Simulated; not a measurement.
**Worked example: self-consistent single point of CoSi2 (Fm-3m, 3 atoms in the cell) in the unnamed code**

Computed with LDA (PW92), PAW files made with PBE (plane waves; the unnamed code).

Input as run:

Unnamed-code input:
```yaml
# CoSi2
crystal:
  lattice:
    - [0.000000, 2.673687, 2.673687]
    - [2.673687, 0.000000, 2.673687]
    - [2.673687, 2.673687, 0.000000]
  atoms:
    - { symbol: Co, position: [0.000000, 0.000000, 0.000000] }
    - { symbol: Si, position: [0.750000, 0.750000, 0.750000] }
    - { symbol: Si, position: [0.250000, 0.250000, 0.250000] }
basis:
  ecutwfc: 420.0
kpoints:
  mp_grid:
    grid: [9, 9, 9]
hamiltonian:
  xc: lda
  pseudopotentials:
    paw: { folder: ./paw }
    kind: paw
scf:
  occupations:
    method: fermi_dirac
    width: 0.1
output:
  forces: true
  eigenvalues: true
  stress: true
```

Log, with long lists cut:

```
WARN dft: RAYON_NUM_THREADS=1 ignored (pool sized by the plan → 1); use --threads N
Pseudopotentials: kind: paw
Pseudopotential: Co, paw, valence charge 17
Pseudopotential: Si, paw, valence charge 4
Crystal: 3 atoms, lattice volume = 38.226 Å³
Basis set: ecut = 420 eV, 725 PW (Γ)
Bands: 17, of which v1, the nominal top of the filled ones, is band 13 counted from 1 (12 counted from 0)
Symmetry: 48 space group operations
Space group: Fm-3m (ITA 225), of the structure as read, at distance tolerance 3.4e-5 Å
k-points: 35 of 729
PAW frozen core: Co, regenerated for the run's functional, and the local potential with it
PAW frozen core: Si, regenerated for the run's functional, and the local potential with it
Initial density: superposition of atomic densities (chi_scale 0.1, normalization cell, long waves kept (reshape's long-wave potential 0.00 eV rms))
Initial wavefunctions: pseudopotential atomic-orbital guess
Eigensolver: davidson
Functional: x = slater, c = lda
SCF iter   1: F=—  HF=-6283.275237 eV  |F-HF|=—  |Δ(HF+E_count)|=         —  Δρ=1.45e-1  dr2=9.02e0  ethr=3.10e-3  ⟨swp⟩=5.3  Hψ=3050  notcnv=0
all-band conjugate gradients solve this SCF's bands
preconditioner: auto → Kerker (q_TF=auto, 2.542 Å⁻¹)
SCF iter   2: F=—  HF=-6282.430836 eV  |F-HF|=—  |Δ(HF+E_count)|=   8.44e-1  Δρ=5.92e-2  dr2=2.15e0  ethr=3.10e-3  ⟨swp⟩=2.3  Hψ=1184  notcnv=0  defer=1
SCF iter   3: F=—  HF=-6281.939741 eV  |F-HF|=—  |Δ(HF+E_count)|=   4.91e-1  Δρ=2.17e-2  dr2=2.59e-1  ethr=3.10e-3  ⟨swp⟩=2.2  Hψ=1064  notcnv=0  defer=1
SCF iter   4: F=—  HF=-6281.905733 eV  |F-HF|=—  |Δ(HF+E_count)|=   3.40e-2  Δρ=1.01e-2  dr2=2.90e-2  ethr=1.04e-3  ⟨swp⟩=2.1  Hψ=1011  notcnv=0
SCF iter   5: F=—  HF=-6281.903557 eV  |F-HF|=—  |Δ(HF+E_count)|=   2.18e-3  Δρ=4.02e-3  dr2=7.33e-3  ethr=1.16e-4  ⟨swp⟩=1.2  Hψ=640  notcnv=0
SCF iter   6: F=—  HF=-6281.902456 eV  |F-HF|=—  |Δ(HF+E_count)|=   1.10e-3  Δρ=8.52e-4  dr2=4.91e-4  ethr=2.93e-5  ⟨swp⟩=1.0  Hψ=595  notcnv=0
SCF iter   7: F=—  HF=-6281.902369 eV  |F-HF|=—  |Δ(HF+E_count)|=   8.72e-5  Δρ=1.49e-4  dr2=1.50e-5  ethr=1.96e-6  ⟨swp⟩=2.0  Hψ=849  notcnv=0
SCF iter   8: F=—  HF=-6281.902368 eV  |F-HF|=—  |Δ(HF+E_count)|=   1.44e-6  Δρ=1.58e-5  dr2=1.60e-7  ethr=5.99e-8  ⟨swp⟩=2.4  Hψ=780  notcnv=0
SCF iter   9: F=-6281.902368 eV  HF=-6281.902368 eV  |F-HF|=2.24e-9  |Δ(HF+E_count)|=   2.46e-8  Δρ=2.80e-6  dr2=3.01e-9  ethr=4.00e-10  ⟨swp⟩=5.2  Hψ=2590  notcnv=0
SCF 1 converged in 9 iterations: F = -6281.902368 eV  dr2 = 3.01e-9
SCF converged after 9 iterations
Free energy (F): -6281.902368 eV
Harris-Foulkes:  -6281.902368 eV  (|F-HF|=2.24e-9)
Internal energy: -6281.865485 eV  (E = F + TS)
E sigma→0 (E₀):  -6281.883927 eV
Entropy (-TS):   -0.036882 eV (-12.294 meV/atom)
Fermi energy:    12.680939 eV
--- Per-component energies (eV) ---
  E_band       = -285.673687
  E_kinetic    = 385.073499
  E_local      = -3912.656219  (includes V_loc(G=0)·N_el)
  E_nonlocal   = 485.480828
  E_hartree    = 1771.089677
  E_xc         = -208.529136
  E_vxc        = -221.075993  (∫ρ·V_xc dr)
  E_paw        = -2480.684618  (= ΣΔE_a)
  E_vpaw       = -564.671221  (= ΣTr[D̂ρ^β])
  E_aug_tail   = 0.000024  (compensation charges beyond the density's cutoff)
  E_ewald      = -2322.226453
  E_core_change = 0.586913  (= ΣΔE_core)
  E_smearing   = -0.036882  (= −TS)
  E_closure    = 0.000000  (closes the sum)
  Σ components = -6281.902368   (vs F -6281.902368, Δ=0.00e0)
--- Forces (eV/Å), atoms counted from 1 ---
  atom   1  Co    -0.00000000     0.00000000    -0.00000000
   [... zero for the other atoms too ...]
  max |Σ_I F_I| component: 9.25e-17 eV/Å
--- Stress (GPa, compression-positive) ---
       -7.535985      -0.000000       0.000000
       -0.000000      -7.535985      -0.000000
       -0.000000       0.000000      -7.535985
  P = ⅓ Tr σ = -7.5360 GPa (-75.360 kbar)
  The stress holds the Pulay correction. Without it, at fixed plane waves, as pw.x and ABINIT print it: P = -7.5817 GPa
--- Band table (eV; the first three rows and the last of 35) ---
  k-point 0: bands = ["-81.2878", "-45.0247", "-45.0247", "-45.0247", "-0.4460", "8.5635", "8.5635", "8.5635", "10.7616", "10.7616", "13.3800", "16.1322", "16.1322", "16.1322", "16.1411", "16.1411", "16.1411"]
  k-point 1: bands = ["-81.2878", "-45.0250", "-45.0247", "-45.0247", "-0.2582", "8.1142", "8.6299", "8.6299", "10.7077", "10.7077", "13.4167", "14.4079", "15.1373", "15.1373", "17.0922", "17.0922", "17.9419"]
  k-point 2: bands = ["-81.2877", "-45.0258", "-45.0249", "-45.0249", "0.2986", "6.9909", "8.7979", "8.7979", "10.6231", "10.6231", "12.1195", "14.1434", "14.1434", "14.7404", "16.7564", "16.7564", "17.3743"]
  k-point 34: bands = ["-81.2876", "-45.0268", "-45.0264", "-45.0257", "4.0217", "4.8262", "6.8362", "6.9788", "10.1430", "10.3957", "10.7865", "11.2603", "12.0108", "15.9046", "16.5782", "18.2941", "19.9704"]
```

The run converged in 9 iterations.

The starting cell comes from a database of computed structures (which also holds hypothetical and non-ambient phases and stackings), without a prior relaxation at this level. Its lattice was rescaled by a random factor within 2.5 % of one. Spin polarisation is off. With a pressure of about -8 GPa the cell is away from its equilibrium volume at this level. The unnamed code's pressure includes its estimate of the finite-basis (Pulay) stress.
